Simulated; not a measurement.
**Worked sum: formation energy of AlCl3 (C2/m) from the elements**

We look at the formation energy of AlCl3 (C2/m) from the elements. Reaction: Al (fcc) + 3/2 Cl2 (gas) → AlCl3 (C2/m). The sign is products less reactants. The value is per atom of the solid.

AlCl3 (C2/m), 8 atoms in the cell. Conventional cell: a = 5.942 Å, b = 10.285 Å, c = 6.193 Å, α = 90.00°, β = 108.16°, γ = 90.00°.

The program with PAW potentials; structures come from PBE+D3(BJ) relaxations, nuclei static, no net charge. The program runs with its default PAW set. Other levels take these structures. The lattices are those relaxed with PBE+D3(BJ), so at other levels the solids can be strained, which adds to the spread.

Total energies of the cells in eV, at zero smearing width. They compare only within one column; the weights balance every element.

```
cell          atoms  weight   PBE+D3(BJ)       PBEsol
------------  -----  ------  -----------  -----------
AlCl3 (C2/m)      8      +1  -7565.71292  -7426.23895
Al (fcc)          1      −2   -537.84798   -524.54710
Cl2 (gas)         2      −3  -2158.91685  -2121.42156
```

PBE+D3(BJ): (-7565.71292) − 2 × (-537.84798) − 3 × (-2158.91685) = -13.266 eV; dividing by 8 atoms gives -1.66 eV/atom.

PBEsol: (-7426.23895) − 2 × (-524.54710) − 3 × (-2121.42156) = -12.880 eV; dividing by 8 atoms gives -1.61 eV/atom.

What follows from the PBE+D3(BJ) value: A formula unit of AlCl3 has 4 atoms, so it forms with -1.6583 × 4 = -6.633 eV, or -640.0 kJ/mol at 96.485 kJ/mol per eV.
